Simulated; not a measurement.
C on the 1x1 (101) surface of anatase TiO2 (cut with top plane O), one in a 2x1 cell, started at the site 'top O'

Host crystal: anatase TiO2, with a band gap (PBE, scalar-relativistic without spin-orbit coupling).

All values below come from PBE (plane waves to 420 eV, PAW).

Set-up: 37 atoms, 9.4 Å thick at the start under the adsorbate (thin: gaps and levels are the slab's own); mesh 3x4x1; 0.01 eV smearing; dipole correction on; 14 atoms held, the rest relaxed; no symmetry held; spin-polarised, no spin-orbit, no U, no dispersion correction. The starting moment vanished. At the end it is bonded to O + Ti. In PBE it is, or lies within 0.03 eV of, the lowest of the starts that converged.

* **energy of the end state, in which the adsorbate paired with a surface O atom, against an atom of graphite**: 3.67 eV
* **gap of the slab on its k-mesh**: 0.10 eV
* **highest filled level below the top vacuum level**: 5.46 eV
* **change of the step from the bottom to the top vacuum level, against the clean slab**: 0.31 eV
* **energy released by relaxation**: 2.58 eV
* **height of the binding atom over the mean of the host atoms within 0.3 Å of the top one**: 0.771 Å
* **magnetic moment of the cell**: 0.00 μB
* **largest move of a host atom**: 0.36 Å
* **note**: in the relaxation the adsorbate left its starting site by 0.8 Å
* **cost**: roughly 4 core-hours

A negative adsorption energy means that the adsorbate is more stable on the surface than in its reference.
